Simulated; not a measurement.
We look at the strain energy of TiO2, cell A over cell B. The value is E(A) − E(B), in meV per atom.

A: TiO2 (rutile, P4₂/mnm), 6 atoms in the cell, strained: lattice held at the given values; spin state with PBE: run without spin, k-point mesh 7×7×10 on the run's own vectors.
```
CELL_PARAMETERS angstrom
      4.62284     0.00000     0.00000
      0.00000     4.62284     0.00000
      0.00000     0.00000     2.97401
ATOMIC_POSITIONS crystal
  Ti 0.50000 0.50000 0.00000
  Ti 0.00000 0.00000 0.50000
  O  0.69510 0.69510 0.50000
  O  0.30490 0.30490 0.50000
  O  0.80490 0.19510 0.00000
  O  0.19510 0.80490 0.00000
```

B: TiO2 (rutile, P4₂/mnm), 6 atoms in the cell; spin state with PBE: run without spin, k-point mesh 12×8×8 on the run's own vectors.
```
TiO2
1.0
    0.00000     0.00000     2.96367
    4.64356     0.00000     0.00000
    0.00000     4.64356     0.00000
Ti O
2 4
Direct
  0.00000   0.50000   0.50000
  0.50000   0.00000   0.00000
  0.50000   0.69488   0.69488
  0.50000   0.30512   0.30512
  0.00000   0.80512   0.19488
  0.00000   0.19488   0.80512
```

All numbers come from an electronic-structure code, plane waves with PAW, its PAW set soft_1, cutoff 420 eV, 500 eV for r2SCAN. The structures are at rest with PBE, within the held lattices; other levels are single points on them. HSE06 runs on coarser k-point meshes, mended by the PBE difference between the two meshes. Neutral cells; Fermi-Dirac smearing of at most 0.05 eV in the solids, energies taken to zero width. The lattices are those relaxed with PBE or held as stated, so at other levels the solids can be strained, which adds to the spread. A dispersion term (D3(BJ), or D4 for r2SCAN) was computed beside these levels and is taken off wherever the name lacks it. Space groups of crystals are read within 0.01 Å. Static lattices, no vibrational contributions. Cells are local rest points, mostly with their start's symmetry.

Question: Estimate the value that HSE06 returns for this input.

Answer: -2 meV/atom for A less B, too close to call.

Question: List the value at the remaining levels and say how far they part.

Answer: 
```
Level   value (meV/atom)  less HSE06
------  ----------------  ----------
PBE                    0           2
r2SCAN                -1           1
```

The levels shown span only 2 meV/atom, too little to tell them apart.
